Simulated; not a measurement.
# A computed series for BN: response to strain

The parent structure is BN in the wurtzite structure (space group P6_3mc, No. 186; a = 2.5410 Å, c = 4.2033 Å).

Strains are applied to the cell and any free atomic positions relax.

Computed with Kohn–Sham DFT with the PBEsol functional, run with PAW and 420 eV plane waves, no spin-orbit coupling.

Notes on the quantities. energy relative to the base: free energy F.

| isotropic strain (%) | energy relative to the base (meV/atom) |
|---|---|
| -3 | 62.1 |
| -2.4 | 39.1 |
| -1.8 | 21.6 |
| -1.2 | ? |
| -0.6 | 2.3 |
| 0 | 0.0 |

Task: Fit ΔE = Aε² + Bε³ (ε in %) to the rows shown and predict the withheld row.

Result: Least squares on the printed values gives A = 6.32 and B = -0.19 meV/atom (largest residual 0.0 meV/atom); this predicts 9.4 meV/atom, and the run gives 9.5 meV/atom, in agreement.

No phonon test of stability was made.
